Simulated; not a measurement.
A structure of Sc-slab on GaN-ML (a run towards one local minimum of the spacing) (with Ga/N of the lower layer towards Sc of the upper; GaN-ML a predicted or substrate-bound sheet, here free; layers strained to one cell) off equilibrium:

```yaml
crystal:
  lattice:
    - [3.20705, 0.00000, 0.00000]
    - [-1.60352, 2.77738, 0.00000]
    - [0.00000, 0.00000, 28.75000]
  atoms:
    - { symbol: Ga, position: [0.33333, 0.66667, 0.31304] }
    - { symbol: N, position: [0.66666, 0.33333, 0.31304] }
    - { symbol: Sc, position: [0.33333, 0.66667, 0.42087] }
    - { symbol: Sc, position: [0.00000, 0.00000, 0.50957] }
    - { symbol: Sc, position: [0.33333, 0.66667, 0.59826] }
    - { symbol: Sc, position: [0.00000, 0.00000, 0.68696] }
```

All values below come from PBE (plane waves to 420 eV, PAW). No spin–orbit coupling. Its k-point mesh 15×15×1, Fermi–Dirac width 0.05 eV. A dipole correction is on.

Question: What forces act on the atoms (eV/Å, in the order given)?

Answer: 
```csv
atom,Fx,Fy,Fz
Ga1,0.000,0.000,-0.173
N2,0.000,0.000,-0.147
Sc3,0.000,0.000,0.450
Sc4,0.000,0.000,-0.411
Sc5,0.000,0.000,0.194
Sc6,0.000,0.000,0.087
```
